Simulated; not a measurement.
Total g(r) from a molecular-dynamics run [in the run: Γ point only, which a denser mesh shifts by 0.0 GPa in pressure and 0.00 eV/Å in forces]. Level of theory: PBE (plane waves, PAW).

```
r (Å)  g(r)
-----  ----
1.02   0.00
1.14   0.00
1.26   0.00
1.38   0.00
1.50   0.00
1.62   0.00
1.74   0.00
1.86   0.01
1.98   1.60
2.10   5.72
2.22   0.94
2.34   0.02
2.46   0.00
2.58   0.00
2.70   0.00
2.82   0.75
2.94   5.72
3.06   1.87
3.18   0.03
3.30   0.00
3.42   0.05
3.54   1.31
3.66   2.12
3.78   0.23
3.90   0.00
4.02   0.12
4.14   1.15
```

Q: Which system gave this curve?
(A) Mo (bcc), crystal, 290 K, 1.8 GPa
(B) Mo (bcc), crystal, 2163 K
(C) CoSi2 (fluorite type), crystal, 1511 K
(D) MgO (rock salt), crystal, 314 K, 10.3 GPa

A: D, MgO (rock salt), crystal, 314 K, 10.3 GPa
